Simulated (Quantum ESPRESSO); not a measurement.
## Input and output of a self-consistent single point for BaTe (Fm-3m, 2 atoms in the cell) (Quantum ESPRESSO)

Level of theory: PBE, SSSP 1.1.2 efficiency (PBE) pseudopotentials (plane waves; Quantum ESPRESSO).

Input as run:

```fortran
&control
 calculation = 'scf'
 prefix = 'pwscf'
 outdir = './work'
 pseudo_dir = './'
 tprnfor = .true.
 tstress = .true.
/
&system
 ibrav = 0
 nat = 2
 ntyp = 2
 ecutwfc = 45
 ecutrho = 360
 occupations = 'smearing'
 smearing = 'fermi-dirac'
 degauss = 0.0036749
/
&electrons
 conv_thr = 1e-10
/
ATOMIC_SPECIES
Ba   137.3270  Ba.pbe-spn-kjpaw_psl.1.0.0.UPF
Te   127.6000  Te_pbe_v1.uspp.F.UPF
ATOMIC_POSITIONS crystal
Ba    0.00000000    0.00000000    0.00000000
Te    0.50000000    0.50000000    0.50000000
K_POINTS automatic
3 3 3  0 0 0
CELL_PARAMETERS bohr
   0.00000000     6.58097123     6.58097123
   6.58097123     0.00000000     6.58097123
   6.58097123     6.58097123     0.00000000
```

The program printed (abridged):

```
     file Ba.pbe-spn-kjpaw_psl.1.0.0.UPF: wavefunction(s)  5S 6S renormalized
     Message from routine setup:
     using ibrav=0 with symmetry is DISCOURAGED, use correct ibrav instead
     G-vector sticks info
     --------------------
     sticks:   dense  smooth     PW     G-vecs:    dense   smooth      PW
     Sum        2161    1069    313                65763    23289    3527

     bravais-lattice index     =            0
     lattice parameter (alat)  =       9.3069  a.u.
     unit-cell volume          =     570.0330 (a.u.)^3
     number of atoms/cell      =            2
     number of atomic types    =            2
     number of electrons       =        16.00
     number of Kohn-Sham states=           12
     kinetic-energy cutoff     =      45.0000  Ry
     charge density cutoff     =     360.0000  Ry
     scf convergence threshold =      1.0E-10
     mixing beta               =       0.7000
     number of iterations used =            8  plain     mixing
     Exchange-correlation= SLA  PW   PBE  PBE
                           (   1   4   3   4   0   0   0)

     crystal axes: (cart. coord. in units of alat)
               a(1) = (   0.000000   0.707107   0.707107 )
               a(2) = (   0.707107   0.000000   0.707107 )
               a(3) = (   0.707107   0.707107   0.000000 )

     reciprocal axes: (cart. coord. in units 2 pi/alat)
               b(1) = ( -0.707107  0.707107  0.707107 )
               b(2) = (  0.707107 -0.707107  0.707107 )
               b(3) = (  0.707107  0.707107 -0.707107 )

     ./Ba.pbe-spn-kjpaw_psl.1.0.0.UPF
     Pseudo is Projector augmented-wave + core cor, Zval = 10.0
     Shape of augmentation charge: PSQ
     Using radial grid of 1251 points,  7 beta functions with:
     Q(r) pseudized with 0 coefficients

     ./Te_pbe_v1.uspp.F.UPF
     Pseudo is Ultrasoft + core correction, Zval =  6.0
     Using radial grid of  891 points,  5 beta functions with:
     Q(r) pseudized with  6 coefficients,  rinner =    1.800   1.800   1.800
                                                       1.800   1.800

     atomic species   valence    mass     pseudopotential
     Ba               10.00   137.32700     Ba( 1.00)
     Te                6.00   127.60000     Te( 1.00)

     48 Sym. Ops., with inversion, found

   Cartesian axes

     site n.     atom                  positions (alat units)
         1        Ba     tau(   1) = (   0.0000000   0.0000000   0.0000000  )
         2        Te     tau(   2) = (   0.7071068   0.7071068   0.7071068  )

     number of k points=     4  Fermi-Dirac smearing, width (Ry)=  0.0037
                       cart. coord. in units 2pi/alat
        k(    1) = (   0.0000000   0.0000000   0.0000000), wk =   0.0740741
        k(    2) = (   0.2357023   0.2357023  -0.2357023), wk =   0.5925926
        k(    3) = (   0.4714045   0.0000000   0.0000000), wk =   0.4444444
        k(    4) = (  -0.0000000  -0.4714045   0.4714045), wk =   0.8888889

     Dense  grid:    65763 G-vectors     FFT dimensions: (  60,  60,  60)

     Smooth grid:    23289 G-vectors     FFT dimensions: (  40,  40,  40)

     Initial potential from superposition of free atoms

     starting charge      15.9828, renormalised to      16.0000

     Self-consistent Calculation

     iteration #  1     ecut=    45.00 Ry     beta= 0.70
     Davidson diagonalization with overlap
     ethr =  1.00E-02,  avg # of iterations =  6.8

     Threshold (ethr) on eigenvalues was too large:
     Diagonalizing with lowered threshold

     Davidson diagonalization with overlap
     ethr =  3.00E-04,  avg # of iterations =  4.8

     total energy              =    -462.92847729 Ry
     estimated scf accuracy    <       0.04296959 Ry

     iteration #  2     ecut=    45.00 Ry     beta= 0.70
     Davidson diagonalization with overlap
     ethr =  2.69E-04,  avg # of iterations =  2.5

     total energy              =    -462.93769450 Ry
     estimated scf accuracy    <       0.00717291 Ry

     iteration #  3     ecut=    45.00 Ry     beta= 0.70
     Davidson diagonalization with overlap
     ethr =  4.48E-05,  avg # of iterations =  5.2

     total energy              =    -462.93954313 Ry
     estimated scf accuracy    <       0.00034558 Ry

   [... 5 blocks of this kind left out ...]

     iteration #  9     ecut=    45.00 Ry     beta= 0.70
     Davidson diagonalization with overlap
     ethr =  3.06E-11,  avg # of iterations =  3.0

     total energy              =    -462.93959248 Ry
     estimated scf accuracy    <          3.3E-10 Ry

     iteration # 10     ecut=    45.00 Ry     beta= 0.70
     Davidson diagonalization with overlap
     ethr =  2.09E-12,  avg # of iterations =  3.8

     End of self-consistent calculation

          k = 0.0000 0.0000 0.0000 (  2891 PWs)   bands (ev):

   -21.4591  -6.6047  -6.6047  -6.6047  -3.9999   5.5466   5.5466   5.5466
     8.4346   8.4346   8.4348   8.5234

          k = 0.2357 0.2357-0.2357 (  2899 PWs)   bands (ev):

   -21.4483  -6.9543  -6.6159  -6.6159  -3.4149   3.6956   4.6178   4.6178
     8.9333   9.6776   9.6776  10.9792

   [... 2 blocks of this kind left out ...]

     the Fermi energy is     6.3894 ev

!    total energy              =    -462.93959248 Ry
     estimated scf accuracy    <          1.9E-11 Ry
     smearing contrib. (-TS)   =      -0.00000000 Ry
     internal energy E=F+TS    =    -462.93959248 Ry

     The total energy is F=E-TS. E is the sum of the following terms:
     one-electron contribution =      -4.96671478 Ry
     hartree contribution      =       9.08978119 Ry
     xc contribution           =     -34.79989241 Ry
     ewald contribution        =     -57.30986825 Ry
     one-center paw contrib.   =    -374.95289823 Ry

     convergence has been achieved in  10 iterations

     Forces acting on atoms (cartesian axes, Ry/au):

     atom    1 type  1   force =     0.00000000   -0.00000000   -0.00000000
     atom    2 type  2   force =     0.00000000   -0.00000000   -0.00000000

     Total force =     0.000000     Total SCF correction =     0.000000

          total   stress  (Ry/bohr**3)                   (kbar)     P=       17.67
   0.00012009   0.00000000  -0.00000000           17.67        0.00       -0.00
   0.00000000   0.00012009  -0.00000000            0.00       17.67       -0.00
  -0.00000000  -0.00000000   0.00012009           -0.00       -0.00       17.67

   JOB DONE.
```

The run converged in 10 iterations.

The starting cell has typed, rounded lattice constants, without a prior relaxation at this level. Its lattice was rescaled by up to half a per cent.
